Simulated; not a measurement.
Base system: TlBr in the CsCl type structure (space group Pm-3m, No. 221; a = 4.053 Å). Axes: x, y, z lie along the cube axes.

Method: PBE (plane waves to 420 eV, PAW, no SOC).

Before the change:

| Quantity | Value |
|---|---|
| Pressure | -0.01 GPa |
| Volume per atom | 33.29 Å³ |

Now apply this change: compressive biaxial strain of 1.25 % in the plane normal to [111], as in epitaxy on a mismatched substrate; the out-of-plane cell vector and the atoms relax.

**Question.** How does this affect the pressure and volume per atom?

**Answer.** The pressure (mean of the normal stresses, compression positive) goes up by 0.19 GPa (-0.01 GPa → 0.18 GPa); the volume per atom drops by 0.267 Å³ to 33.03 Å³.

No phonon test of stability was made.

The program is a quantum-chemistry and plane-wave code.
